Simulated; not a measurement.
A computed series for Tl: pressure series

The reference is Tl in the hcp (Mg type) structure (space group P6_3/mmc, No. 194; a = 3.458 Å, c = 5.523 Å).

Cell and atoms are relaxed at each pressure.

Level of theory: PBEsol, without spin-orbit coupling.

Notes on the quantities. enthalpy: H = E + PV relative to the base's energy.

```json
[
 {"change": "base", "enthalpy": "–", "lattice parameter a": "3.458 Å", "c/a ratio": "1.597"},
 {"change": "pressure −2 GPa", "enthalpy": "-0.37 eV/atom", "lattice parameter a": "3.537 Å", "c/a ratio": "1.592"},
 {"change": "pressure −1 GPa", "enthalpy": "-0.18 eV/atom", "lattice parameter a": "3.489 Å", "c/a ratio": "1.599"},
 {"change": "pressure 0.9 GPa", "enthalpy": "+0.16 eV/atom", "lattice parameter a": "3.423 Å", "c/a ratio": "1.605"},
 {"change": "pressure 2.1 GPa", "enthalpy": "+0.36 eV/atom", "lattice parameter a": "___", "c/a ratio": "___"},
 {"change": "pressure 4.5 GPa", "enthalpy": "+0.76 eV/atom", "lattice parameter a": "3.336 Å", "c/a ratio": "1.615"},
 {"change": "pressure 9 GPa", "enthalpy": "+1.47 eV/atom", "lattice parameter a": "3.259 Å", "c/a ratio": "1.623"},
 {"change": "pressure 15 GPa", "enthalpy": "+2.35 eV/atom", "lattice parameter a": "3.185 Å", "c/a ratio": "1.631"},
 {"change": "pressure 22.5 GPa", "enthalpy": "+3.38 eV/atom", "lattice parameter a": "3.119 Å", "c/a ratio": "___"},
 {"change": "pressure 30 GPa", "enthalpy": "+4.36 eV/atom", "lattice parameter a": "3.068 Å", "c/a ratio": "1.638"}
]
```

### Question
Fill in the withheld entries from the trend.

### Answer

- pressure 2.1 GPa, lattice parameter a: 3.391 Å
- pressure 2.1 GPa, c/a ratio: 1.608
- pressure 22.5 GPa, c/a ratio: 1.636

Load acts through the strain it causes; cell and atoms are relaxed under it. Stability against distortions was not tested. Competing high-pressure phases were not computed.
